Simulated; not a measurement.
CsCl-type SrTe (model structure): properties by level of theory

| level (code) | lattice parameter a (Å) | formation enthalpy (eV/atom) |
|---|---|---|
| LDA | 3.965 | -1.574 |
| PBEsol | 4.014 | -1.532 |
| r²SCAN | 4.079 | -1.774 |

The program's density-functional and Hartree–Fock values are scalar-relativistic unless marked +SOC, with PAW data made under PBE.

The computed numbers hold no vibrational or temperature effects.

A model structure was made by putting elements into a prototype or built by hand; it is no filed structure, need not be a known phase, and can be a saddle point held by its symmetry.

The program is a code for electronic structure.
